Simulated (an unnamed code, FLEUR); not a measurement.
An unnamed-code input for a self-consistent single point of LiMg (Amm2, 6 atoms in the cell) (DFT, LDA (PW92), plane waves, PAW files made with PBE):

Unnamed-code input:
```yaml
# LiMg
crystal:
  lattice:
    - [4.80158800, 0.00000000, 0.00000000]
    - [0.00000000, 1.66641600, 7.19914900]
    - [0.00000000, -1.66641600, 7.19914900]
  atoms:
    - { symbol: Li, position: [0.00000000, 0.30594000, 0.30594000] }
    - { symbol: Li, position: [0.50000000, 0.47486000, 0.47486000] }
    - { symbol: Li, position: [0.50000000, 0.13544000, 0.13544000] }
    - { symbol: Mg, position: [0.00000000, 0.96800000, 0.96800000] }
    - { symbol: Mg, position: [0.00000000, 0.64382000, 0.64382000] }
    - { symbol: Mg, position: [0.50000000, 0.80526000, 0.80526000] }
basis:
  ecutwfc: 420.0 eV
kpoints:
  mp_grid: { grid: [5, 7, 7] }
hamiltonian:
  xc: lda
  pseudopotentials: { paw: { folder: ./paw }, kind: paw }
scf:
  occupations: { method: gaussian, width: 0.2 eV }
output:
  forces: true
  eigenvalues: true
  stress: true
```

Write the same calculation as an input for FLEUR.

One input that does it (others would too):

Input of the input generator:

```
scf LiMg
&input film=f /
9.0736862833 0.0000000000 0.0000000000
0.0000000000 3.1490698497 13.6044199404
0.0000000000 -3.1490698497 13.6044199404
1.0
1.0 1.0 1.0

6
3 0.0000000000 0.3059400000 0.3059400000
3 0.5000000000 0.4748600000 0.4748600000
3 0.5000000000 0.1354400000 0.1354400000
12 0.0000000000 0.9680000000 0.9680000000
12 0.0000000000 0.6438200000 0.6438200000
12 0.5000000000 0.8052600000 0.8052600000

&comp jspins=1 /
&exco xctyp='pz' /
&kpt div1=5 div2=7 div3=7 /
&end /
```

```xml
<?xml version="1.0" encoding="UTF-8" standalone="no"?>
<fleurInput fleurInputVersion="0.39">
   <comment>
      scf LiMg                                                                                            
   </comment>
   <calculationSetup>
      <cutoffs Kmax="3.9" Gmax="11.7" GmaxXC="11.7" numbands="0"/>
      <scfLoop itmax="80" minDistance="0.00001" maxIterBroyd="15" imix="Anderson" alpha="0.05" precondParam="0.0" spinf="2.0"/>
      <coreElectrons ctail="T" frcor="F" kcrel="0" coretail_lmax="0"/>
      <xcFunctional name="pz" relativisticCorrections="F"/>
      <magnetism jspins="1"/>
      <soc l_soc="F" theta="0.0" phi="0.0" spav="F"/>
      <expertModes spex="0" secvar="F"/>
      <geometryOptimization l_f="T" forcealpha="1.0" forcemix="BFGS" epsdisp="0.00001" epsforce="0.00001"/>
      <ldaU l_linMix="F" mixParam="0.05" spinf="1.0"/>
   </calculationSetup>
   <cell>
      <bzIntegration valenceElectrons="33.0" mode="gauss" fermiSmearingEnergy="0.00734986">
         <kPointListSelection listName="default-1"/>
         <!-- k-points included here -->
         <xi:include xmlns:xi="http://www.w3.org/2001/XInclude" href="kpts.xml"> </xi:include>
      </bzIntegration>
      <!-- symmetry operations included here -->
      <xi:include xmlns:xi="http://www.w3.org/2001/XInclude" href="sym.xml"> </xi:include>
      <bulkLattice scale="1.0">
         <bravaisMatrix>
            <row-1>    9.0736862833000007     0.0000000000000000     0.0000000000000000</row-1>
            <row-2>    0.0000000000000000     3.1490698497000000    13.6044199403999997</row-2>
            <row-3>    0.0000000000000000    -3.1490698497000000    13.6044199403999997</row-3>
         </bravaisMatrix>
      </bulkLattice>
   </cell>
   <atomSpecies>
      <species name="Lithium (Li)" element="Li" atomicNumber="3">
         <mtSphere radius="2.51" gridPoints="885" logIncrement="0.011"/>
         <atomicCutoffs lmax="10" lnonsphr="8"/>
         <electronConfig flipSpins="F">
            <coreConfig>(1s1/2)</coreConfig>
            <valenceConfig>(2s1/2)</valenceConfig>
            <stateOccupation state="(2s1/2)" spinUp="0.5" spinDown="0.5"/>
         </electronConfig>
         <energyParameters s="2" p="2" d="3" f="4"/>
      </species>
      <species name="Magnesium (Mg)" element="Mg" atomicNumber="12">
         <mtSphere radius="2.54" gridPoints="895" logIncrement="0.013"/>
         <atomicCutoffs lmax="10" lnonsphr="8"/>
         <electronConfig flipSpins="F">
            <coreConfig>(1s1/2)</coreConfig>
            <valenceConfig>(2s1/2) (2p1/2) (2p3/2) (3s1/2)</valenceConfig>
         </electronConfig>
         <energyParameters s="3" p="3" d="3" f="4"/>
         <lo type="SCLO" l="0" n="2" eDeriv="0"/>
         <lo type="SCLO" l="1" n="2" eDeriv="0"/>
      </species>
   </atomSpecies>
   <atomGroups>
      <atomGroup species="Lithium (Li)">
         <relPos label="                   1">.0000000000 .3059400000 .3059400000</relPos>
         <force calculate="T" relaxXYZ="TTT"/>
      </atomGroup>
      <atomGroup species="Lithium (Li)">
         <relPos label="                   2">1.000/2.000 .4748600000 .4748600000</relPos>
         <force calculate="T" relaxXYZ="TTT"/>
      </atomGroup>
      <atomGroup species="Lithium (Li)">
         <relPos label="                   3">1.000/2.000 .1354400000 .1354400000</relPos>
         <force calculate="T" relaxXYZ="TTT"/>
      </atomGroup>
      <atomGroup species="Magnesium (Mg)">
         <relPos label="                   4">.0000000000 -.0320000000 -.0320000000</relPos>
         <force calculate="T" relaxXYZ="TTT"/>
      </atomGroup>
      <atomGroup species="Magnesium (Mg)">
         <relPos label="                   5">.0000000000 -.3561800000 -.3561800000</relPos>
         <force calculate="T" relaxXYZ="TTT"/>
      </atomGroup>
      <atomGroup species="Magnesium (Mg)">
         <relPos label="                   6">1.000/2.000 -.1947400000 -.1947400000</relPos>
         <force calculate="T" relaxXYZ="TTT"/>
      </atomGroup>
   </atomGroups>
   <output dos="F" band="F" slice="F">
      <checks vchk="F" cdinf="F"/>
      <bandDOS minEnergy="-.5*Htr" maxEnergy="0.5*Htr" sigma="0.015" storeEVData="T"/>
      <vacuumDOS vacdos="F" integ="F" star="F" nstars="0" locx1="0.0" locy1="0.0" locx2="0.0" locy2="0.0" nstm="0" tworkf="0.0"/>
      <unfoldingBand unfoldBand="F" supercellX="1" supercellY="1" supercellZ="1"/>
      <plotting iplot="0" polar="F">
         <plot TwoD="T" vec1="  1.0  0.0  0.0" vec2="  0.0  1.0  0.0" vec3="  0.0  0.0  1.0" zero="  0.0  0.0  0.0" file="plot"/>
      </plotting>
      <chargeDensitySlicing numkpt="0" minEigenval="0.0" maxEigenval="0.0" nnne="0" pallst="F"/>
      <specialOutput eonly="F"/>
      <magneticCircularDichroism mcd="F" energyLo="-10.0" energyUp="0.0"/>
   </output>
  <!-- We include the file relax.xml here to enable relaxations (see documentation) -->
  <xi:include xmlns:xi="http://www.w3.org/2001/XInclude" href="relax.xml"> <xi:fallback/> </xi:include>
</fleurInput>
```

Basis, cutoffs, solver keys and any potentials are the target program's own. This input uses DFT, LDA (Perdew-Zunger), all-electron FLAPW (FLEUR), scalar-relativistic valence. LDA parametrisations can differ slightly between programs.

The starting cell comes from a database of computed structures (which also holds hypothetical and non-ambient phases and stackings), without a prior relaxation at this level. For this run, on top of that: lattice scaled by 0.98.
